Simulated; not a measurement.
Strongest site found for F on several surfaces, against ½ F2(g).

Level of theory: PBE (plane waves to 420 eV, PAW).

Counted are starts at which the adsorbate stayed whole and on top. Thin slabs; no dispersion, zero-point or thermal terms; negative values mean binding.

| surface, area an adsorbate | bonded to | E_ads (eV) | shortest bond to the host (Å) |
|---|---|---|---|
| 3C silicon carbide (110) (C + Si on top), 54 Å² | Si | -4.15 | ___ |
| hcp Ru (0001), 26 Å² | 3 Ru | -2.91 | 2.28 |
| fcc Ni, ferromagnetic (111), 5 Å² | 3 Ni | -2.08 | 1.98 |
| hcp Co, ferromagnetic (0001), 22 Å² | 3 Co | -3.07 | 2.07 |
| fcc Ni, ferromagnetic (111), 21 Å² | 3 Ni | -2.81 | ___ |
| fcc Pd (111), 27 Å² | 3 Pd | -2.08 | 2.25 |
| fcc Pt (111), 27 Å² | Pt | -1.77 | 1.96 |
| fcc Pd (111), 7 Å² | 2 Pd | ___ | 2.08 |
| fcc Cu (111), 11 Å² | 3 Cu | -2.52 | 1.97 |

Complete the blanks.


- 3C silicon carbide (110) (C + Si on top), 54 Å², shortest bond to the host (Å): 1.61
- fcc Ni, ferromagnetic (111), 21 Å², shortest bond to the host (Å): 2.05
- fcc Pd (111), 7 Å², E_ads (eV): -1.52
